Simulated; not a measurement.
Model: C(111) 1x1 surface, 12 top atoms, 3 bilayers, bottom bilayer H-capped and fixed, every top atom capped by H; cell 7.5 x 8.7 Å; about 5 Å thick over the host's atoms, 36 atoms held. Method: PBE-D3(BJ) (plane waves to 420 eV, PAW). Sampling: 2x1x1 k points. The slab states were run without spin polarisation. Results hold for this slab, coverage and mesh. No zero-point or entropy terms are included. Each state was relaxed from one prepared geometry.

End state of this step: SiF4 swaps a ligand for the surface H: the ligand goes to C, H to Si. Atoms near the product:

```csv
atom,x (Å),y (Å),z (Å)
H(30),7.537,4.351,7.819
H(31),1.255,6.538,7.819
H(46),2.516,8.710,7.818
C(49),3.772,6.535,6.711
H(62),3.334,5.248,10.428
H(63),3.772,6.543,7.815
H(78),5.030,8.709,7.818
H(79),6.287,2.175,7.818
C(80),5.033,4.350,6.713
H(94),5.041,4.346,7.816
H(95),6.291,6.532,7.817
Si(a0),4.631,5.815,10.814
F(a1),2.518,4.354,8.131
F(a2),4.805,7.289,10.236
F(a3),4.778,5.893,12.395
F(a4),5.835,4.935,10.259
```

Problem. What energy does it take to move SiHF3 into the gas, one a cell, with the surface relaxed behind it, and what are its closest contacts before it leaves?

Solution. 0.24 eV. Its closest contacts to the rest of the cell: H(62)...F(a1) 2.60 Å, F(a4)...H(94) 2.64 Å, F(a2)...H(63) 2.74 Å.
